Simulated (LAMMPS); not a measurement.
Simulation of SiO2 (quartz), 1080 atoms, at 1440 K and 2 GPa, heated as the crystal.

Method: classical MD, pair style vashishta, file SiO.1994.vashishta; code LAMMPS.

| r (Å) | g(r), O-Si |
|---|---|
| 1.420 | 0.000 |
| 1.460 | 0.126 |
| 1.500 | 2.07 |
| 1.540 | 8.50 |
| 1.580 | 15.4 |
| 1.620 | 15.2 |
| 1.660 | 10.3 |
| 1.700 | 5.83 |
| 1.740 | 2.39 |
| 1.780 | 1.07 |
| 1.820 | 0.361 |
| 1.860 | 0.156 |
| 1.900 | 0.060 |
| 1.940 | 0.014 |
| 1.980 | 0.008 |
| 2.020 | 0.002 |
| 2.060 | 0.000 |
| 2.100 | 0.000 |
| 2.140 | 0.000 |
| 2.180 | 0.000 |
| 2.220 | 0.000 |
| 2.260 | 0.000 |
| 2.300 | 0.000 |
| 2.340 | 0.000 |
| 2.380 | 0.000 |
| 2.420 | 0.000 |
| 2.460 | 0.000 |
| 2.500 | 0.000 |
| 2.540 | 0.000 |
| 2.580 | 0.000 |
| 2.620 | 0.000 |
| 2.660 | 0.000 |
| 2.700 | 0.000 |
| 2.740 | 0.000 |
| 2.780 | 0.001 |
| 2.820 | 0.000 |
| 2.860 | 0.001 |
| 2.900 | 0.002 |
| 2.940 | 0.002 |
| 2.980 | 0.002 |
| 3.020 | 0.007 |
| 3.060 | 0.011 |
| 3.100 | 0.016 |
| 3.140 | 0.023 |
| 3.180 | 0.049 |
| 3.220 | 0.071 |
| 3.260 | 0.097 |
| 3.300 | 0.169 |
| 3.340 | 0.253 |
| 3.380 | 0.300 |
| 3.420 | 0.392 |
| 3.460 | 0.560 |
| 3.500 | 0.700 |
| 3.540 | 0.834 |
| 3.580 | 1.07 |
| 3.620 | 1.24 |
| 3.660 | 1.38 |
| 3.700 | 1.57 |
| 3.740 | 1.69 |
| 3.780 | 1.76 |
| 3.820 | 1.86 |
| 3.860 | 1.92 |
| 3.900 | 1.93 |
| 3.940 | 2.02 |
| 3.980 | 2.09 |
| 4.020 | 2.25 |
| 4.060 | 2.40 |
| 4.100 | 2.55 |
| 4.140 | 2.55 |
| 4.180 | 2.55 |
| 4.220 | 2.49 |
| 4.260 | 2.25 |
| 4.300 | 2.10 |
| 4.340 | 1.79 |
| 4.380 | 1.59 |
| 4.420 | 1.41 |
| 4.460 | 1.31 |
| 4.500 | 1.21 |
| 4.540 | 1.12 |
| 4.580 | 1.06 |
| 4.620 | 1.01 |
| 4.660 | 0.931 |
| 4.700 | 0.923 |
| 4.740 | 0.871 |
| 4.780 | 0.847 |
| 4.820 | 0.795 |
| 4.860 | 0.800 |
| 4.900 | 0.785 |
| 4.940 | 0.712 |
| 4.980 | 0.702 |
| 5.020 | 0.659 |
| 5.060 | 0.621 |
| 5.100 | 0.554 |
| 5.140 | 0.487 |
| 5.180 | 0.453 |
| 5.220 | 0.397 |
| 5.260 | 0.365 |
| 5.300 | 0.325 |
| 5.340 | 0.310 |
| 5.380 | 0.305 |
| 5.420 | 0.310 |

The data show:
- state found: solid whose mean atomic sites have shifted slightly from those of the starting crystal, with every Si still bonded to four O; no diffusion seen in 30 ps
- first peak of g(r), O-Si: 1.61 Å, height 15.4
- coordination number of O by Si: 2.00 (counted to 2.38 Å)
- coordination number of Si by O: 4.00 (counted to 2.38 Å)

Caution: in nature this polymorph isn't the stable one over the whole range of temperature at this pressure, and short runs can show small shifts of the atoms but seldom a change to another polymorph that needs bonds to break.
